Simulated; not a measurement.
Start from Mo in the bcc (W type) structure (space group Im-3m, No. 229; a = 3.130 Å).

It is then changed as follows: a fraction x = 0.667 of the Mo sites is given to Pb, ordered in a cell of 3 atoms (starting symmetry I4/mmm) and fully relaxed.

The other end (x = 1) is Pb in the bcc (W type) structure (space group Im-3m, No. 229; a model cell, its experimental status unchecked): 30.01 Å³/atom, gap zero; this end may not be an ambient phase.

Levels (PAW): PBEsol (420 eV, no spin-orbit coupling); PBEsol+SOC (420 eV, spin-orbit coupling included).

The geometry is relaxed with PBEsol.

PBEsol pressure: 0.0 GPa

What does PBEsol+SOC give at this geometry for the pressure?

The pressure goes from zero to -0.6 GPa.

Single points use the geometry relaxed with PBEsol. Differences between runs with and without spin-orbit coupling are approximate. These are small ordered cells, not random alloys; other orderings at the same x differ. No phonon test of stability was made. No run is spin-polarised. This is not the structure that Pb has at room temperature and ambient pressure.
